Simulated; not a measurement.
Consider Au in the fcc (Cu type) structure (space group Fm-3m, No. 225; a = 4.158 Å; relaxed with 0.1 eV smearing). Axes: x, y, z lie along the cube axes.

Level of theory: plane-wave PAW DFT at the PBE level (unnamed code 420 eV), no spin-orbit coupling.

Base values:

| Item | Value |
|---|---|
| Shortest interatomic distance | 294.0 pm |
| Pressure | 0.0 GPa |

One thing is altered: uniaxial strain ε_zz = −3.00 %, all other strain components held at zero; the atoms relax in the strained cell.

### Question
Estimate the effect on the shortest interatomic distance.

### Answer
The shortest interatomic distance drops by 4.4 pm to 289.6 pm.

### Question
Estimate the effect on the energy relative to the base.

### Answer
The energy rises by 8.2 meV/atom.

### Question
What happens to the pressure?

### Answer
The pressure (mean of the normal stresses, compression positive) goes from zero to 4.7 GPa.

Whether these cells are dynamically stable was not tested.
